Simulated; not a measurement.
A bare Na wire along [111], 19 atoms a period, off equilibrium:

```xyz
19
Lattice="25.0000 0.0000 0.0000 0.0000 23.0000 0.0000 0.0000 0.0000 3.6373" Properties=species:S:1:pos:R:3 pbc="T T T"
Na     5.6414    11.5000     2.4249
Na     7.3561     8.5302     3.6373
Na     7.3561    14.4698     3.6373
Na     9.0707     5.5603     1.2124
Na     9.0707    11.5000     1.2124
Na     9.0707    17.4397     1.2124
Na    10.7854     8.5302     2.4249
Na    10.7854    14.4698     2.4249
Na    12.5000     5.5603     3.6373
Na    12.5000    11.5000     0.0000
Na    12.5000    17.4397     0.0000
Na    14.2146     8.5302     1.2124
Na    14.2146    14.4698     1.2124
Na    15.9293     5.5603     2.4249
Na    15.9293    11.5000     2.4249
Na    15.9293    17.4397     2.4249
Na    17.6439     8.5302     0.0000
Na    17.6439    14.4698     0.0000
Na    19.3586    11.5000     1.2124
```

These are PBE (plane waves to 420 eV, PAW) values and carry that method's errors. Mesh 1×1×18. No spin polarisation. It repeats along c; a and b span vacuum. An idealised model, cut from the bulk lattice. Fermi–Dirac width 0.05 eV.

### Question
What forces act on the atoms (eV/Å, in the order given)?

### Answer
| atom | Fx | Fy | Fz |
|---|---|---|---|
| Na1 | 0.063 | 0.000 | -0.036 |
| Na2 | 0.011 | 0.006 | 0.000 |
| Na3 | 0.011 | -0.006 | 0.000 |
| Na4 | 0.032 | 0.055 | 0.036 |
| Na5 | -0.014 | 0.000 | 0.000 |
| Na6 | 0.032 | -0.055 | 0.036 |
| Na7 | -0.007 | -0.013 | 0.000 |
| Na8 | -0.007 | 0.013 | 0.000 |
| Na9 | 0.000 | 0.011 | 0.000 |
| Na10 | 0.000 | 0.000 | 0.000 |
| Na11 | 0.000 | -0.011 | 0.000 |
| Na12 | 0.007 | -0.013 | 0.000 |
| Na13 | 0.007 | 0.013 | 0.000 |
| Na14 | -0.032 | 0.055 | -0.036 |
| Na15 | 0.014 | 0.000 | 0.000 |
| Na16 | -0.032 | -0.055 | -0.036 |
| Na17 | -0.011 | 0.006 | 0.000 |
| Na18 | -0.011 | -0.006 | 0.000 |
| Na19 | -0.063 | 0.000 | 0.036 |
